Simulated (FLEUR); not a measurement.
Short convergence ladders for HfN (I4mm, 2 atoms in the cell)

```xyz
2
Lattice="0.0000 2.2487 2.2487 2.2487 0.0000 2.2487 2.2487 2.2487 0.0000" Properties=species:S:1:pos:R:3 pbc="T T T"
Hf     0.0000     0.0000     0.0500
N      2.2487     2.2487     2.2487
```

Base method: PBEsol, all-electron FLAPW (FLEUR), scalar-relativistic valence in FLEUR.

Base settings: Kmax = 4.5 1/bohr; GmaxXC = 22.5 1/bohr; xcFunctional = PBEs; jspins = 1; l_soc = F; mode = hist; fermiSmearingEnergy = 0.00367493 Htr; mesh (inpgen div1-3) = 6 6 6; inpgen gamma flag = true; Gmax = 22.5 1/bohr.

**The k-point mesh**

Moved along: kpt_gamma.

The second cell is the first with its lattice scaled by 0.98.

Only quantities that move along the ladder and can be compared are tabulated.

| kpt_div | free energy less the last step's (meV/atom) | energy of the compressed cell less the first (meV/atom) | largest difference of a force vector from the last step's (eV/Å) |
|---|---|---|---|
| 2 2 2 | 51.74 | 48.83 | 0.578 |
| 4 4 4 | 5.29 | 44.98 | 0.019 |
| 6 6 6 | -11.56 | 44.89 | 0.029 |
| 7 7 7 | 12.59 | 45.92 | 0.004 |
| 9 9 9 | 0.00 | 45.07 | 0.000 |

Coarsest kpt_div that holds the forces within 0.01 eV/Å of the last step, with all finer ones: 7 7 7; the step before is off by 0.029 eV/Å.

Coarsest kpt_div that holds the free energy within 2 meV/atom: not settled: the last two steps still differ by 13 meV/atom, over half the tolerance, so the ladder does not show it.

Coarsest kpt_div that holds the energy of the compressed cell less the first within 2 meV/atom of the last step, with all finer ones: 4 4 4; the step before is off by 3.8 meV/atom.

**The k-point mesh at a smearing width of 0.02 eV**

In this ladder: fermiSmearingEnergy = 0.00073499 Htr. Moved along: kpt_gamma.

Only quantities that move along the ladder and can be compared are tabulated.

```csv
kpt_div,free energy less the last step's (meV/atom),largest difference of a force vector from the last step's (eV/Å)
5 5 5,-8.53,0.013
8 8 8,6.57,0.015
11 11 11,1.14,0.023
14 14 14,0.00,0.000
```

Coarsest kpt_div that holds the free energy within 5 meV/atom of the last step, with all finer ones: 11 11 11; the step before is off by 6.6 meV/atom.

Coarsest kpt_div that holds the forces within 0.02 eV/Å: not settled: the last two steps still differ by 0.023 eV/Å, over half the tolerance, so the ladder does not show it.

**The k-point mesh at a smearing width of 0.3 eV**

In this ladder: fermiSmearingEnergy = 0.0110248 Htr. Moved along: kpt_gamma.

Only quantities that move along the ladder and can be compared are tabulated.

| kpt_div | free energy less the last step's (meV/atom) | largest difference of a force vector from the last step's (eV/Å) |
|---|---|---|
| 5 5 5 | -15.49 | 0.022 |
| 8 8 8 | 0.86 | 0.002 |
| 11 11 11 | 0.47 | 0.000 |
| 14 14 14 | 0.00 | 0.000 |

Coarsest kpt_div that holds the free energy within 2 meV/atom of the last step, with all finer ones: 8 8 8; the step before is off by 15 meV/atom.

Coarsest kpt_div that holds the forces within 0.005 eV/Å of the last step, with all finer ones: 8 8 8; the step before is off by 0.022 eV/Å.

On the base run: the starting cell has typed, rounded lattice constants, without a prior relaxation at this level. Its lattice was rescaled by up to half a per cent. One atom was moved a little off its site on purpose. Values depend on the basis (sphere radii, cutoffs, local orbitals), which need not be converged.
